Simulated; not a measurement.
A frame of ab initio MD of amorphous Si32O66 on silicon (110) on the last leg of its preparation, 1014 fs into this leg, kinetic temperature 1266 K, at a set volume with only the middle 24 of the 72 crystal atoms held. The leg lasts 1.0 ps and starts with fresh velocities, so the frame isn't in equilibrium. It is a model cell: composition and starting density were chosen by hand.

```xyz
170
Lattice="10.9400 0.0000 0.0000 0.0000 11.6036 0.0000 0.0000 0.0000 24.1624" Properties=species:S:1:pos:R:3 pbc="T T T"
Si     2.5104    -0.2876     0.1317
Si     1.3370     1.4889     0.3459
Si     3.1885     3.8710    -0.0266
Si     1.1393     5.4468     0.1820
Si     2.5076     7.4631     0.4580
Si     1.2349     9.3860     0.0500
Si     8.4208    -0.4089     0.3220
Si     6.6980     1.4633    -0.1218
Si     8.0704     3.2899     0.2015
Si     6.6469     5.0261     0.2675
Si     8.0241     6.9692     0.0749
Si     6.7797     9.2613     0.1237
Si     3.9770    -0.0827     2.1124
Si     0.3202     1.8901     2.1786
Si     4.1367     3.5048     2.0479
Si    -0.2571     5.6961     2.0862
Si     4.0863     7.5625     2.2762
Si     0.0790     9.4631     2.2239
Si     9.8373    -0.3862     2.2974
Si     5.6397     1.6552     2.0039
Si     9.4661     3.6597     2.2149
Si     5.6199     5.7554     2.1915
Si     9.3624     7.6349     1.9365
Si     5.4690     9.6149     2.1272
Si     2.7350     0.0000     4.1680
Si     1.3670     1.9340     4.1680
Si     2.7350     3.8680     4.1680
Si     1.3670     5.8020     4.1680
Si     2.7350     7.7360     4.1680
Si     1.3670     9.6700     4.1680
Si     8.2050     0.0000     4.1680
Si     6.8370     1.9340     4.1680
Si     8.2050     3.8680     4.1680
Si     6.8370     5.8020     4.1680
Si     8.2050     7.7360     4.1680
Si     6.8370     9.6700     4.1680
Si     4.1020     0.0000     6.1020
Si     0.0000     1.9340     6.1020
Si     4.1020     3.8680     6.1020
Si     0.0000     5.8020     6.1020
Si     4.1020     7.7360     6.1020
Si     0.0000     9.6700     6.1020
Si     9.5720     0.0000     6.1020
Si     5.4700     1.9340     6.1020
Si     9.5720     3.8680     6.1020
Si     5.4700     5.8020     6.1020
Si     9.5720     7.7360     6.1020
Si     5.4700     9.6700     6.1020
Si     2.8510     0.1566     8.3477
Si     1.3488     2.1733     8.1803
Si     2.9672     3.8500     8.0882
Si     1.1305     5.7826     8.0836
Si     2.8268     7.5827     8.0056
Si     1.6786     9.6377     8.0068
Si     8.2645    -0.0342     8.1917
Si     6.9238     1.8567     7.9797
Si     8.2407     3.9929     8.0212
Si     6.8582     5.8305     7.8512
Si     8.0070     7.8467     7.7964
Si     6.7421     9.8038     7.9278
Si     4.2974     0.2397    10.2196
Si    -0.0506     2.1878     9.9138
Si     4.0331     3.7609    10.0151
Si    -0.3025     5.9838     9.9929
Si     3.9517     7.7171    10.1940
Si     0.1145     9.5638     9.6331
Si     9.5850    -0.1275    10.0142
Si     5.7786     2.0337     9.9973
Si     9.4092     4.1116     9.9154
Si     5.5212     5.7418     9.9516
Si     9.2916     8.0492     9.7701
Si     5.3398     9.6461     9.8871
Si     6.8349     7.7089    13.7375
Si     4.2849     5.3425    19.3084
Si     4.0063     2.5080    17.4855
Si     0.6029     1.0520    15.4734
Si     7.7956    11.1442    16.9159
Si     5.7533     1.2111    15.4325
Si     2.4252     3.0050    11.6804
Si     3.3803    11.1445    14.3452
Si     0.1621     1.1635    20.5579
Si     1.3219     7.2965    14.4102
Si     9.5865     0.9414    17.8158
Si    10.3867     3.4991    16.6416
Si     8.7890     6.9192    21.1429
Si     3.3133     1.2193    19.5807
Si     0.6207     5.0566    12.3779
Si    10.7377     6.7579    17.2251
Si     1.8767     9.3712    12.2698
Si     8.0989     8.2999    16.4613
Si     5.3143     7.8206    17.9805
Si    10.6355     3.2681    22.6044
Si     1.9157     7.4726    19.6305
Si     4.1755     8.1243    15.2538
Si     6.8271     2.6557    12.9047
Si     7.1865     9.2546    21.5636
Si     7.1505     9.4898    11.2433
Si     3.3970     3.8485    14.5869
Si     5.5681    10.4602    19.2732
Si     3.8473     1.3453    22.6616
Si     9.8113     2.9665    13.9021
Si     4.1824     5.3418    22.4672
Si     9.8024    10.3887    22.5478
Si     6.8057     5.2305    11.6635
O      0.6749     2.6130    16.2166
O      3.6252     1.8047    21.1059
O      7.9422     7.9975    10.8552
O     -1.2471     6.2653    20.1226
O      4.5566     3.8829    18.4180
O      5.2958     1.6806    16.8654
O      5.0641     8.9114    19.3811
O      9.1560     7.2319    17.0959
O      8.8969     9.3512    21.6011
O     10.8022     3.7582    12.9894
O      0.9407     8.6474    13.4622
O      8.4629     9.8533    16.5494
O      9.0356     3.4943    22.9517
O      2.9644     2.6666    13.2945
O      2.1947    12.1320    14.9637
O      4.2974     8.1830    16.8243
O      3.6024     9.5983    15.0807
O      9.8985     1.0240    19.4494
O      4.5407    12.2151    14.5140
O      2.7568     6.0893    19.0338
O      5.9971     2.3959    14.2078
O      0.2960     7.5027    15.6801
O     10.7794     1.2589    14.0735
O      6.1725     4.0906    12.6823
O      5.4842     7.4799    14.4817
O      0.7601     9.9976    11.1632
O      8.8077     6.6569    22.7264
O      1.0345     2.1999    11.0592
O      2.8382     2.3468    23.5483
O      3.3786     6.7136    22.9635
O      6.7639    10.4414    20.5328
O      4.6466     5.1055    20.9014
O      9.6977     4.0708    15.1676
O      7.3405     7.7507    21.0278
O      8.2253    10.9575    11.1611
O      5.7203     5.5348    23.1533
O      8.3550     4.8798    11.1843
O      6.5933    10.8193    17.9941
O      6.8342     9.1355    12.9784
O      2.8306     7.2307    15.0367
O      6.0752     9.4427    22.7640
O     10.8225     0.0466    21.9241
O      0.1831     2.1717    23.6150
O      6.5382     1.8646    11.3810
O      7.9617     7.9131    14.8308
O      6.7751     8.3007    17.4365
O     10.6953     5.0342    16.9980
O      5.5112     1.3687    22.7364
O      0.1077     6.4389    11.5429
O      1.7593     0.6790    20.0115
O      8.5359     2.5750    13.1390
O      3.3350    -0.1460    22.7419
O      0.1297     2.8067    21.1063
O      4.5698    11.7380    18.9800
O      0.7828     7.0412    18.5066
O      3.0962     8.2060    11.7055
O      3.4327     3.0697    16.0069
O      7.1839     0.6457    15.8204
O      7.0475     6.4376    12.8593
O      9.5237     2.6393    17.6211
O      5.4182     6.3428    18.6457
O      2.7521    10.5456    12.9914
O      0.3131     4.8497    22.9049
O      1.7846     4.4318    11.4702
O      1.2147     5.9716    13.5983
O     10.7486     0.3825    16.6488
```

All values below come from PBE, scalar-relativistic without spin-orbit coupling (plane waves to 420 eV, PAW). Sampling: the zone centre alone; Fermi-Dirac width 0.1 eV; no spin polarisation.

Question: What forces act on the atoms?

Answer: 
```
atom      Fx     Fy     Fz
-----  -----  -----  -----
Si1     1.62  -3.11  -0.33
Si2     0.05   1.27  -0.71
Si3    -0.52   3.29   0.63
Si4     0.24  -1.42  -0.66
Si5     0.73  -1.80  -2.55
Si6    -1.33   0.19  -0.07
Si7    -0.81  -0.75  -1.09
Si8     0.02  -1.04   0.01
Si9     1.33  -0.21  -1.16
Si10   -0.31   2.56  -0.14
Si11    0.03   0.89  -0.74
Si12    1.10  -0.50   0.99
Si13    0.46  -0.27  -0.17
Si14   -2.66   0.00   2.36
Si15    0.59   1.70   1.17
Si16    0.71  -0.44   0.61
Si17    0.52   0.70  -0.70
Si18    1.38  -2.81  -1.09
Si19   -2.25   4.08  -0.13
Si20   -0.64   0.15   0.59
Si21    0.42  -0.40  -0.50
Si22   -1.37  -1.43   0.45
Si23    0.36   0.06   1.13
Si24   -0.58  -0.72   0.03
Si25   -0.06   0.06  -0.32
Si26    0.60   0.02   0.95
Si27    0.14  -0.39  -0.83
Si28   -0.42  -0.12  -0.93
Si29   -0.32  -0.21   0.26
Si30    0.17  -0.33   0.10
Si31    0.66  -0.26  -0.30
Si32    0.08  -0.16  -0.72
Si33   -0.33  -0.31   0.13
Si34    0.24  -0.10   0.09
Si35    0.11  -0.11  -1.05
Si36   -0.20  -0.12  -0.60
Si37   -0.43   0.18   0.84
Si38    0.31   0.10   0.54
Si39    0.54   0.00  -0.53
Si40   -0.59  -0.19  -0.56
Si41    0.69  -0.28  -0.27
Si42    0.66   0.06   0.47
Si43   -0.14  -0.12   0.68
Si44   -0.13  -0.32  -0.02
Si45    0.33   0.05  -0.24
Si46   -0.80  -0.16  -1.15
Si47    0.31   0.06  -0.58
Si48   -0.87   0.38  -1.00
Si49   -0.07  -0.07  -0.97
Si50    0.53  -1.63  -2.56
Si51   -2.39   0.90  -0.70
Si52    2.16   0.04   0.69
Si53   -1.10  -0.01   1.26
Si54   -0.40   0.51  -1.10
Si55   -0.14   0.28  -2.00
Si56    0.37   1.12   0.29
Si57   -0.78  -1.19  -1.31
Si58   -0.25   0.24   1.58
Si59    0.63   0.14   0.41
Si60    0.14  -0.36   1.11
Si61   -0.37  -1.00  -0.52
Si62   -2.78  -1.18   0.37
Si63    2.27  -0.56   1.02
Si64   -0.65   2.18  -1.39
Si65    0.02   0.77   0.87
Si66   -0.92   1.87   2.00
Si67   -0.85  -0.25   0.98
Si68   -2.34  -0.14  -1.95
Si69   -0.75   0.23   2.06
Si70   -2.25   0.51  -0.92
Si71   -0.66  -2.28  -0.36
Si72   -0.48   0.95  -0.46
Si73    1.22   1.17  -1.10
Si74   -0.83  -0.81  -1.71
Si75    0.38   2.29   1.00
Si76    3.68   1.96  -1.88
Si77   -2.49   5.84   3.67
Si78   -0.43   1.77  -3.09
Si79    1.24  -2.86   0.91
Si80   -2.92  -2.01   1.78
Si81    1.33  -0.94   1.02
Si82   -0.24   2.79   1.77
Si83   -0.02   0.66  -1.19
Si84   -0.35   4.43  -2.48
Si85   -1.90   0.97   1.10
Si86    0.12  -0.65  -0.31
Si87    0.01   2.70   1.87
Si88    0.13  -1.95  -2.89
Si89   -0.12  -1.28   0.03
Si90   -0.25  -2.74  -1.04
Si91    1.76   1.39   2.52
Si92   -1.17   4.25  -0.37
Si93   -0.07  -1.47  -0.97
Si94   -1.33  -1.05  -1.82
Si95    1.97  -0.83  -2.28
Si96   -0.37   0.86  -1.66
Si97    2.25   0.25   3.04
Si98   -0.11   0.09  -1.69
Si99    3.41   0.55  -0.33
Si100   2.57   0.63  -3.39
Si101   2.43  -1.36   3.17
Si102   1.00   1.22   1.96
Si103   1.65   1.48   1.41
Si104   2.00   1.76   3.11
O105    2.50  -1.60  -1.23
O106    0.64   0.61  -0.80
O107    1.08   2.03  -0.56
O108    0.24  -0.12  -0.54
O109   -1.21   0.28   0.21
O110   -1.08   0.94   1.80
O111   -0.64  -0.81  -2.41
O112    0.50   0.63   0.93
O113    0.87   1.56   0.91
O114    1.39   1.86  -2.50
O115    1.54  -0.57  -0.49
O116    3.03  -2.84  -2.07
O117   -0.19  -0.57   0.25
O118   -0.89   1.21  -1.62
O119   -2.59  -0.47   1.97
O120    0.24  -0.94   2.64
O121    0.68   4.06  -1.25
O122    1.24  -1.05   0.31
O123    1.70  -1.70   0.27
O124    2.95  -1.01   1.48
O125    0.21  -2.02   3.14
O126   -0.03  -1.40   2.12
O127   -2.41   2.95  -0.18
O128    0.31   1.68  -1.61
O129   -4.25   0.60   2.29
O130    1.84  -1.30   0.73
O131    0.40   0.12   1.72
O132    2.96  -0.64   2.54
O133   -0.58  -1.22  -0.28
O134   -0.29   0.34   0.43
O135   -1.41   0.42  -0.88
O136   -1.11   0.07  -0.30
O137   -0.94  -3.70  -0.51
O138   -0.45  -1.80  -1.22
O139    0.26  -1.80  -0.84
O140   -0.30  -0.75  -0.29
O141    0.34  -1.54  -1.06
O142   -0.18   0.06  -0.13
O143    0.01   1.67  -3.44
O144    0.48  -0.28  -0.72
O145    0.75  -0.03   0.51
O146   -0.91   0.27  -2.12
O147    0.49  -1.15   0.53
O148    2.07   0.70   4.02
O149    1.37   0.26   3.43
O150    0.22  -1.36  -0.67
O151    0.99   2.80   2.26
O152    0.50   0.66   2.22
O153   -0.03  -2.09  -0.18
O154   -1.96   0.75  -0.59
O155   -4.82  -0.93  -1.61
O156   -1.20  -1.34   2.12
O157   -0.03  -2.27  -0.74
O158   -2.29   0.05   2.57
O159   -2.02   1.42  -1.60
O160   -0.79   0.46  -1.64
O161   -0.28  -0.69   1.76
O162    1.63  -2.33  -0.61
O163    0.24  -2.40  -2.40
O164   -1.78  -2.10   1.05
O165   -0.51   0.15  -0.10
O166    0.00   0.57  -1.84
O167    0.76  -0.79   0.95
O168   -0.48   3.09   0.04
O169   -0.40  -2.81  -0.57
O170   -1.56  -1.76   2.96
```
(forces in eV/Å)
